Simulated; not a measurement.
Band offset of ZnS/CdS (11-20) on CdS by the potential line-up, from a (11-20) superlattice of 7 layers of ZnS and 7 of CdS (both in the wurtzite type), in-plane lattice that of CdS; the cell holds Zn14S28Cd14 (ZnS held in this type, which need not be the stable form). Offsets are the edge of CdS less that of ZnS.

Values marked by level come from PBE (plane waves to 420 eV, PAW); HSE06 (plane waves to 420 eV, PAW). Geometries and values that name no level are of the first. Scalar-relativistic, without spin–orbit coupling; PBE gaps are too small against experiment. Its k-point mesh 4×4×1, Fermi–Dirac width 0.01 eV. HSE06 ran on meshes of its own (3×3×6, 3×3×5); its edges and gaps are taken over the mesh and over extra points off it, mostly where PBE has its edges.

```csv
quantity (eV),ZnS,CdS
valence edge over the bulk's mean potential (HSE06),0.876,0.252
conduction edge over the same (HSE06),2.970,2.374
```

In the superlattice the mean electrostatic potential energy in CdS lies +0.397 eV against that in ZnS (PBE).

Question: Work out the offsets and the type of alignment.

Answer: Valence: 0.252 − (0.876) + (+0.397) = -0.227 eV. Conduction: 2.374 − (2.970) + (+0.397) = -0.199 eV. The junction is type II (staggered).
